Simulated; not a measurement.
Consider WSe2 (space group P6_3/mmc, No. 194; a = 3.279 Å, c = 12.786 Å; layered, stacked along the Cartesian z axis). Axes: x lies along a and z along c of the hexagonal cell.

The values are results of PBE-D3(BJ) (PAW; 420 eV plane waves; no SOC), not measurements.

Before the change:

```
Property                              Result
---------------------  ---------------------
Valence-band top at Γ  0.00, -0.96, -1.20 eV
Pressure                            0.0 kbar
```

Now apply this change: uniaxial strain ε_xx = −2.40 %, all other strain components held at zero; the atoms relax in the strained cell.

What happens to the valence-band top at Γ and pressure?

The valence-band top at Γ (three highest levels, from the VBM) changes from 0.00, -0.96, -1.20 eV to 0.00, -0.97, -1.16 eV; the pressure (mean of the normal stresses, compression positive) goes from zero to 21.9 kbar.

With W present, leaving out spin-orbit coupling can change the band edges. The levels and masses belong to the bands next to the band gap. Whether these cells are dynamically stable was not tested.
